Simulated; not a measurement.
Start of a relaxation of (MgS)13/(ZnSe)1 zinc blende (001) superlattice on MgS (MgS held in this type, which need not be the stable form):

```yaml
crystal:
  lattice:
    - [4.02922, 0.00000, 0.00000]
    - [0.00000, 4.02922, 0.00000]
    - [0.00000, 0.00000, 39.92094]
  atoms:
    - { symbol: Mg, position: [0.00000, 0.00000, 0.00000] }
    - { symbol: S, position: [0.50000, 0.00000, 0.03568] }
    - { symbol: Mg, position: [0.50000, 0.50000, 0.07137] }
    - { symbol: S, position: [0.00000, 0.50000, 0.10705] }
    - { symbol: Mg, position: [0.00000, 0.00000, 0.14274] }
    - { symbol: S, position: [0.50000, 0.00000, 0.17842] }
    - { symbol: Mg, position: [0.50000, 0.50000, 0.21410] }
    - { symbol: S, position: [0.00000, 0.50000, 0.24979] }
    - { symbol: Mg, position: [0.00000, 0.00000, 0.28547] }
    - { symbol: S, position: [0.50000, 0.00000, 0.32115] }
    - { symbol: Mg, position: [0.50000, 0.50000, 0.35684] }
    - { symbol: S, position: [0.00000, 0.50000, 0.39252] }
    - { symbol: Mg, position: [0.00000, 0.00000, 0.42821] }
    - { symbol: S, position: [0.50000, 0.00000, 0.46389] }
    - { symbol: Mg, position: [0.50000, 0.50000, 0.49957] }
    - { symbol: S, position: [0.00000, 0.50000, 0.53526] }
    - { symbol: Mg, position: [0.00000, 0.00000, 0.57094] }
    - { symbol: S, position: [0.50000, 0.00000, 0.60663] }
    - { symbol: Mg, position: [0.50000, 0.50000, 0.64231] }
    - { symbol: S, position: [0.00000, 0.50000, 0.67799] }
    - { symbol: Mg, position: [0.00000, 0.00000, 0.71368] }
    - { symbol: S, position: [0.50000, 0.00000, 0.74936] }
    - { symbol: Mg, position: [0.50000, 0.50000, 0.78505] }
    - { symbol: S, position: [0.00000, 0.50000, 0.82073] }
    - { symbol: Mg, position: [0.00000, 0.00000, 0.85641] }
    - { symbol: S, position: [0.50000, 0.00000, 0.89210] }
    - { symbol: Zn, position: [0.50000, 0.50000, 0.92799] }
    - { symbol: Se, position: [0.00000, 0.50000, 0.96410] }
```

The numbers are results of PBE (plane waves to 420 eV, PAW), not measurements. Spin–orbit coupling is left out. Its k-point mesh 6×6×1, Fermi–Dirac width 0.01 eV.

Held fixed: cell quantities a, b, angles; free forces relaxed under 0.02 eV/Å.

Problem. What does it relax into, and how much energy is released?

Solution. The energy falls by 0.100 eV, and the end has space group Pmm2, which the start had and the run cannot lower.

```yaml
crystal:
  lattice:
    - [4.02922, 0.00000, 0.00000]
    - [0.00000, 4.02922, 0.00000]
    - [0.00000, 0.00000, 39.92320]
  atoms:
    - { symbol: Mg, position: [0.00000, 0.00000, 0.00026] }
    - { symbol: S, position: [0.50000, 0.00000, 0.03608] }
    - { symbol: Mg, position: [0.50000, 0.50000, 0.07182] }
    - { symbol: S, position: [0.00000, 0.50000, 0.10746] }
    - { symbol: Mg, position: [0.00000, 0.00000, 0.14314] }
    - { symbol: S, position: [0.50000, 0.00000, 0.17878] }
    - { symbol: Mg, position: [0.50000, 0.50000, 0.21447] }
    - { symbol: S, position: [0.00000, 0.50000, 0.25011] }
    - { symbol: Mg, position: [0.00000, 0.00000, 0.28580] }
    - { symbol: S, position: [0.50000, 0.00000, 0.32144] }
    - { symbol: Mg, position: [0.50000, 0.50000, 0.35713] }
    - { symbol: S, position: [0.00000, 0.50000, 0.39278] }
    - { symbol: Mg, position: [0.00000, 0.00000, 0.42847] }
    - { symbol: S, position: [0.50000, 0.00000, 0.46412] }
    - { symbol: Mg, position: [0.50000, 0.50000, 0.49982] }
    - { symbol: S, position: [0.00000, 0.50000, 0.53547] }
    - { symbol: Mg, position: [0.00000, 0.00000, 0.57117] }
    - { symbol: S, position: [0.50000, 0.00000, 0.60683] }
    - { symbol: Mg, position: [0.50000, 0.50000, 0.64253] }
    - { symbol: S, position: [0.00000, 0.50000, 0.67819] }
    - { symbol: Mg, position: [0.00000, 0.00000, 0.71389] }
    - { symbol: S, position: [0.50000, 0.00000, 0.74955] }
    - { symbol: Mg, position: [0.50000, 0.50000, 0.78526] }
    - { symbol: S, position: [0.00000, 0.50000, 0.82092] }
    - { symbol: Mg, position: [0.00000, 0.00000, 0.85660] }
    - { symbol: S, position: [0.50000, 0.00000, 0.89210] }
    - { symbol: Zn, position: [0.50000, 0.50000, 0.92457] }
    - { symbol: Se, position: [0.00000, 0.50000, 0.96056] }
```
